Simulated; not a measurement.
BeS: response to strain

Consider BeS in the zinc blende structure (space group F-43m, No. 216).

```xyz
2
Lattice="0.0000 2.4381 2.4381 2.4381 0.0000 2.4381 2.4381 2.4381 0.0000" Properties=species:S:1:pos:R:3 pbc="T T T"
Be     0.0000     0.0000     0.0000
S      1.2190     1.2190     1.2190
```

Cartesian axes are those of the cell as printed.

Strains are applied to the cell and any free atomic positions relax.

Method: PBE (PAW, without spin-orbit coupling).

Notes on the quantities. energy relative to the base: free energy F.

```json
[
 {"uniaxial strain ε_zz (%)": "0", "energy relative to the base (meV/atom)": "0.0"},
 {"uniaxial strain ε_zz (%)": "0.5", "energy relative to the base (meV/atom)": "0.2"},
 {"uniaxial strain ε_zz (%)": "1", "energy relative to the base (meV/atom)": "0.7"},
 {"uniaxial strain ε_zz (%)": "1.5", "energy relative to the base (meV/atom)": "1.6"},
 {"uniaxial strain ε_zz (%)": "2", "energy relative to the base (meV/atom)": "2.8"},
 {"uniaxial strain ε_zz (%)": "2.5", "energy relative to the base (meV/atom)": "?"},
 {"uniaxial strain ε_zz (%)": "3", "energy relative to the base (meV/atom)": "6.3"}
]
```

**Question.** Fit ΔE = Aε² + Bε³ (ε in %) to the rows shown and predict the withheld row.

**Answer.** Least squares on the printed values gives A = 0.710 and B = -0.0033 meV/atom (largest residual 0.0 meV/atom); this predicts 4.4 meV/atom, and the run gives 4.4 meV/atom, in agreement.

Stability against distortions was not tested.
